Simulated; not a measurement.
System: CsCl-type FeAl. Method: r²SCAN+rVV10 (PAW).

Numerical settings: plane-wave cutoff 560 eV, 18×18×18 k mesh, Fermi–Dirac smearing 0.05 eV, no spin polarisation, scalar-relativistic PAW data made under PBE.

Equation-of-state points:

| V (Å³/atom) | E − E_lowest (meV/atom) | P (GPa) |
|---|---|---|
| 10.736 | 28.35 | 14.02 |
| 10.964 | 12.12 | 8.84 |
| 11.193 | 2.90 | 4.17 |
| 11.421 | 0.00 | -0.04 |
| 11.649 | 2.80 | -3.83 |
| 11.878 | 10.75 | -7.25 |
| 12.106 | 23.32 | -10.34 |

Question: Estimate the bulk modulus and its pressure derivative from these points.

Answer: V0 = 11.419 Å³/atom, B0 = 200 GPa, B′ = 4.2 (fit to the energies at full precision).

Measured, for comparison: bulk modulus 152 GPa (room temperature, no zero-point or thermal correction; as tabulated in Yamada et al. (2019), arXiv:1910.09660); equilibrium volume per atom 12.32 Å³/atom (room temperature, no zero-point or thermal correction; as tabulated in Liu et al. (2023), doi:10.1107/s2414314623010659). Computed (rounded) less measured: bulk modulus +32 %, equilibrium volume per atom -7.3 %.

Static lattice: no zero-point or thermal effects. The non-magnetic state was imposed, whereas semilocal functionals typically make FeAl ferromagnetic, so these differences aren't those of the functional's own ground state.

Computing time: roughly 2.4 core-minutes.
